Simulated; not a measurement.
## Relaxation of the atoms of ZrC (Fm-3m, 2 atoms in the cell) at several settings

```xyz
2
Lattice="0.0000 2.3564 2.3564 2.3564 0.0000 2.3564 2.3564 2.3564 0.0000" Properties=species:S:1:pos:R:3 pbc="T T T"
Zr     0.0000     0.0000     0.0000
C      2.3564     2.3564     2.3564
```

Base: PBE run with an electronic-structure code. Its settings: kpoints.mp_grid.grid = 8 8 8; hamiltonian.xc = pbe; hamiltonian.pseudopotentials = {kind: paw} (the program's default PAW files); scf.occupations.method = cold; scf.occupations.width = 0.1 eV. Starting volume 13.08 Å³ per atom.

Each line gives the change from the base single point and the result. The random moves are tiny, at most 0.0009 in any fractional coordinate, and the same in both runs, so the atoms start almost on their symmetric sites:

- atoms moved at random; relax: default → atoms; relax.f_tol: default → 0.005 eV/Å: pressure -0.58 GPa; relaxation steps 3; free energy against the base single point 0.0 meV/atom.
- atoms moved at random; relax: default → atoms; relax.f_tol: default → 0.03 eV/Å: pressure -0.58 GPa; largest force (vector length) 0.016 eV/Å; relaxation steps 2; free energy against the base single point 0.0 meV/atom.

The starting cell comes from a database of computed structures (which also holds hypothetical and non-ambient phases and stackings), without a prior relaxation at this level. The program's pressure includes its estimate of the finite-basis (Pulay) stress.

Left out of this page: 1 run of the series outside the window shown, repeating another row's setting, or not comparable.

Keys are those of the program.
